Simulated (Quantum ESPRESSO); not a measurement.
Input and output of a self-consistent single point for FeO (Fm-3m, 4 atoms in the cell) (Quantum ESPRESSO).

Method: PBE, PSlibrary PAW (PBE) pseudopotentials (plane waves; Quantum ESPRESSO).

The change in words: lattice scaled by 0.98. Reference geometry:
```
CELL_PARAMETERS angstrom
      4.43695     2.21848     2.21848
      2.21848     4.43695     2.21848
      2.21848     2.21848     4.43695
ATOMIC_POSITIONS crystal
  Fe 0.00000 0.00000 0.00000
  Fe 0.50000 0.50000 0.50000
  O  0.25000 0.25000 0.25000
  O  0.75000 0.75000 0.75000
```
Moments meant for the start (each program seeds them in its own way; μB, in the order of the atoms Fe Fe O O): 4.0 -4.0 0.0 0.0.

Reference input (self-consistent single point, DFT, PBE, plane waves, PSlibrary PAW (PBE) pseudopotentials): ecutwfc = 55 Ry; ecutrho = 330 Ry; occupations = smearing; smearing = fd; degauss = 0.000734986 Ry; nspin = 2; K_POINTS = automatic 7 7 7 0 0 0; conv_thr = 1e-10 Ry; mixing_beta = 0.4. This run's input differs from it in these lines:

```diff
@@ -37,5 +37,5 @@
 CELL_PARAMETERS {angstrom}
-   4.436951000     2.218476000     2.218476000
-   2.218476000     4.436951000     2.218476000
-   2.218476000     2.218476000     4.436951000
+   4.348212000     2.174106000     2.174106000
+   2.174106000     4.348212000     2.174106000
+   2.174106000     2.174106000     4.348212000
```

The program printed (abridged):

```
     Self-consistent Calculation

     iteration #  1     ecut=    55.00 Ry     beta= 0.40

     total energy              =    -366.49540064 Ry
     estimated scf accuracy    <       0.84643006 Ry

     total magnetization       =    -0.01 Bohr mag/cell
     absolute magnetization    =     7.46 Bohr mag/cell

     iteration #  2     ecut=    55.00 Ry     beta= 0.40

     total energy              =    -366.70286298 Ry
     estimated scf accuracy    <       0.48148422 Ry

     total magnetization       =     0.05 Bohr mag/cell
     absolute magnetization    =     6.39 Bohr mag/cell

     iteration #  3     ecut=    55.00 Ry     beta= 0.40

   [... lines left out ...]

     iteration # 20     ecut=    55.00 Ry     beta= 0.40

     total energy              =    -366.81282817 Ry
     estimated scf accuracy    <          1.4E-10 Ry

     total magnetization       =    -0.00 Bohr mag/cell
     absolute magnetization    =     7.18 Bohr mag/cell

     iteration # 21     ecut=    55.00 Ry     beta= 0.40

     Magnetic moment per site  (integrated on atomic sphere of radius R)
     atom   1 (R=0.168)  charge=  5.6865  magn=  3.3083
     atom   2 (R=0.168)  charge=  5.6865  magn= -3.3082
     atom   3 (R=0.168)  charge=  5.8423  magn=  0.0000
     atom   4 (R=0.168)  charge=  5.8423  magn=  0.0000
     End of self-consistent calculation

     the Fermi energy is    11.2173 ev

!    total energy              =    -366.81282817 Ry
     estimated scf accuracy    <          1.1E-11 Ry
     smearing contrib. (-TS)   =      -0.00015943 Ry
     internal energy E=F+TS    =    -366.81266874 Ry

     total magnetization       =     0.00 Bohr mag/cell
     absolute magnetization    =     7.18 Bohr mag/cell

     convergence has been achieved in  21 iterations

     Forces acting on atoms (cartesian axes, Ry/au):

     atom    1 type  1   force =     0.00000000   -0.00000000   -0.00000000
     atom    2 type  2   force =     0.00000000   -0.00000000    0.00000000
     atom    3 type  3   force =     0.00000023    0.00000023    0.00000023
     atom    4 type  3   force =    -0.00000023   -0.00000023   -0.00000023

   [... lines left out ...]
     Total force =     0.000001     Total SCF correction =     0.000005
   [... lines left out ...]
     SCF correction compared to forces is large: reduce conv_thr to get better values

          total   stress  (Ry/bohr**3)                   (kbar)     P=      -64.25
  -0.00043678   0.00020537   0.00020537          -64.25       30.21       30.21
   0.00020537  -0.00043678   0.00020537           30.21      -64.25       30.21
   0.00020537   0.00020537  -0.00043678           30.21       30.21      -64.25

   JOB DONE.
```

The run converged in 21 iterations. Against the reference run the free energy falls by 41.2 meV/atom and the pressure goes from -14.26 to -6.43 GPa.

The starting cell has typed, rounded lattice constants, without a prior relaxation at this level. Its lattice was rescaled by a random factor within 2.5 % of one. For this run, on top of that: lattice scaled by 0.98. The magnetic order is the one reached from the typed start; others were not searched systematically. With a pressure of about -6 GPa the cell is away from its equilibrium volume at this level. The off-diagonal (shear) stresses printed above aren't reliable: Quantum ESPRESSO has a known fault in shear stresses with PAW.

Cost on one core of a shared machine: roughly 3 min.
